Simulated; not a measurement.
Partial pair distribution functions of a relaxed model of amorphous Sn$_{24}$O$_{24}$, broadened by 0.06 Å; density 5.06 g/cm³. Level of theory: PBE, scalar-relativistic without spin-orbit coupling (plane waves to 420 eV, PAW).

The cell was made by melting and quenching with the CHGNet potential and then relaxed with DFT. O atoms were pushed apart under 1.9 Å during the dynamics, to hinder bonds among them. The hot cell started wider than the set density and was brought back towards it in steps. It is the lowest in DFT energy of 2 quenches. It is a model cell: composition and starting density were chosen by hand, and all elements were melted together. No dispersion term was used. Its density started from a set value of 5.42 and ended at 5.06 g/cm³. Cooling (nominally 84 K/ps over its main leg) ran many orders faster than in experiment, which tends to leave more defects and strain. A cell of this size samples the disorder only roughly. The volume was free in the relaxation, at fixed shape. Stress components on the final sampling reach 0.8 GPa. On a 2×2×2 Γ-centred mesh force components of up to 0.16 eV/Å stay, since the relaxation ran on the zone centre alone.

| r (Å) | g Sn-O | g Sn-Sn | g O-O |
|---|---|---|---|
| 1.80 | 0.00 | 0.00 | 0.00 |
| 1.90 | 0.20 | 0.00 | 0.00 |
| 2.00 | 2.80 | 0.00 | 0.00 |
| 2.10 | 8.91 | 0.00 | 0.00 |
| 2.20 | 7.80 | 0.00 | 0.00 |
| 2.30 | 1.93 | 0.00 | 0.00 |
| 2.40 | 0.31 | 0.00 | 0.00 |
| 2.50 | 0.01 | 0.00 | 0.00 |
| 2.60 | 0.00 | 0.00 | 0.33 |
| 2.70 | 0.03 | 0.00 | 2.30 |
| 2.80 | 0.21 | 0.00 | 1.87 |
| 2.90 | 0.27 | 0.03 | 0.70 |
| 3.00 | 0.16 | 0.34 | 2.34 |
| 3.10 | 0.09 | 0.68 | 3.22 |
| 3.20 | 0.45 | 1.36 | 2.88 |
| 3.30 | 0.52 | 2.11 | 1.84 |
| 3.40 | 0.46 | 0.94 | 0.86 |
| 3.50 | 0.41 | 1.37 | 0.65 |
| 3.60 | 0.65 | 2.29 | 0.67 |
| 3.70 | 0.88 | 2.58 | 0.68 |
| 3.80 | 1.00 | 3.09 | 0.59 |
| 3.90 | 1.37 | 2.26 | 0.28 |
| 4.00 | 1.27 | 1.20 | 0.47 |
| 4.10 | 1.04 | 0.90 | 0.34 |
| 4.20 | 1.10 | 0.98 | 0.47 |
| 4.30 | 0.88 | 0.77 | 0.40 |
| 4.40 | 0.87 | 0.65 | 0.70 |
| 4.50 | 0.99 | 0.85 | 0.58 |
| 4.60 | 1.41 | 0.94 | 0.75 |
| 4.70 | 1.22 | 0.61 | 0.86 |
| 4.80 | 1.08 | 0.68 | 0.66 |
| 4.90 | 1.10 | 0.96 | 0.95 |
| 5.00 | 1.23 | 0.71 | 0.86 |
| 5.10 | 1.32 | 0.86 | 1.01 |

Within 2.50 Å each Sn has 2.88 O neighbours on average.
